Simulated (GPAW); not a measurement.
# Variants of one calculation on SnSe (Cmcm, 4 atoms in the cell)

```cif
data_Se2Sn2
_chemical_formula_sum 'Sn2 Se2'
_space_group_name_H-M_alt 'P 1'
_space_group_IT_number 1
_cell_length_a 6.23665
_cell_length_b 6.23665
_cell_length_c 4.31800
_cell_angle_alpha 90.000
_cell_angle_beta 90.000
_cell_angle_gamma 139.571
loop_
_space_group_symop_operation_xyz
  'x, y, z'
loop_
_atom_site_label
_atom_site_type_symbol
_atom_site_fract_x
_atom_site_fract_y
_atom_site_fract_z
_atom_site_occupancy
Sn1 Sn 0.88000 0.12000 0.25000 1
Sn2 Sn 0.12000 0.88000 0.75000 1
Se1 Se 0.64400 0.35600 0.25000 1
Se2 Se 0.35600 0.64400 0.75000 1
```

Base run A: PBEsol, LCAO dzp, GPAW PAW datasets PBEsol (made by gpaw-setup) (GPAW 25.7.0), self-consistent single point.

Its settings: mode = lcao; h = 0.18 Å; basis = dzp; xc = PBEsol; kpts = 4 4 4; mesh shift (steps) = 0.5 0.5 0.5; occupations.name = fermi-dirac; occupations.width = 0.1 eV; convergence.density = 1e-05 e/electron; convergence.energy = 1e-05 eV/electron; symmetry.symmorphic = false; symmetry.tolerance = 0.0005; maxiter = 150.

The starting cell is that of the high-temperature phase, measured at 825 K, without a prior relaxation at this level. Values carry the incompleteness of an atom-centred basis, except in run F, which uses plane waves.

ΔF is the free energy per atom less that of run A. A dash stands where there is no value to compare (another energy zero or no entropy term, no result, no spin, no clean gap, or a mesh too coarse for one). Total energies depend on the potentials, the functional and any Hubbard or dispersion term, so they are compared only between runs that share all of them.

Run C samples the zone with a 2 × 2 × 2 mesh, which symmetry reduces to two k-points. That is far too coarse for so small a cell, so its changes in energy and force are errors of the mesh.

Runs:
- B: symmetry.symmorphic: false → default; symmetry.tolerance: 0.0005 → default; symmetry: default → off
- C: kpts: 4 4 4 → 2 2 2
- D: convergence.density: 1e-05 e/electron → 7e-06 e/electron; convergence.energy: 1e-05 eV/electron → 2e-08 eV/electron; convergence.eigenstates: default → 2e-12
- E: mixer.beta: default → 0.2
- F: mode: lcao → pw; h: 0.18 Å → default; basis: dzp → default; ecut: default → 550 eV; nbands: default → -4; convergence.bands: default → -2 [PBEsol]
- G: convergence.density: 1e-05 e/electron → default; convergence.energy: 1e-05 eV/electron → default; convergence.forces: default → 0.0001 eV/Å

| run | ΔF (meV/atom) | largest force (eV/Å) | gap on the mesh (eV) | k-points |
|---|---|---|---|---|
| A | 0.00 | 0.195 | 0.744 | 12 |
| B | 0.00 | 0.195 | 0.744 | 64 |
| C | -148.2 | 0.797 | – | 2 |
| D | 0.00 | 0.195 | 0.744 | 12 |
| E | 0.00 | 0.194 | 0.744 | 12 |
| F | -297.5 | 0.310 | 0.746 | 12 |
| G | 0.00 | 0.195 | 0.744 | 12 |

Run C against A: The free energy drops by 148 meV/atom and the largest force goes from 0.195 to 0.797 eV/Å.

Run F against A: The free energy falls by 298 meV/atom, the largest force goes from 0.195 to 0.310 eV/Å and the gap on the mesh moves little (0.744 to 0.746 eV).
